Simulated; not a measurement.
A periodic cell of Mo (bcc) whose third vector is tilted, so that it holds one planar fault; atoms relaxed along the normal.

```xyz
12
Lattice="2.7376 0.0000 0.0000 0.0000 4.4705 0.0000 1.8251 0.0000 15.4861" Properties=species:S:1:pos:R:3 pbc="T T T"
Mo     1.8251     2.2352     5.8263
Mo     0.9125     0.0000     4.5440
Mo     0.0000     2.2352     3.2852
Mo     1.8251     0.0000     1.9867
Mo     0.9125     2.2352     0.7504
Mo     0.0000     0.0000    14.7358
Mo     1.8251     2.2352    13.4995
Mo     0.9125     0.0000    12.2010
Mo     0.0000     2.2352    10.9422
Mo     1.8251     0.0000     9.6598
Mo     0.9125     2.2352     8.3836
Mo     0.0000     0.0000     7.1025
```

k-points: Γ-centred 15×9×3 mesh; occupations: Fermi-Dirac, 0.10 eV; spin polarisation not allowed. Scalar-relativistic, no spin-orbit coupling.

Question: By how much is the crystal slipped, and what fault energy does the program with PBE give against the unslipped cell?

Answer: On the {112} plane the upper crystal moved by 8/12 of 1/2<111>, a shift of (1.83, 0.00) Å; the fault energy is 1380 mJ/m² at the held height of the stack.
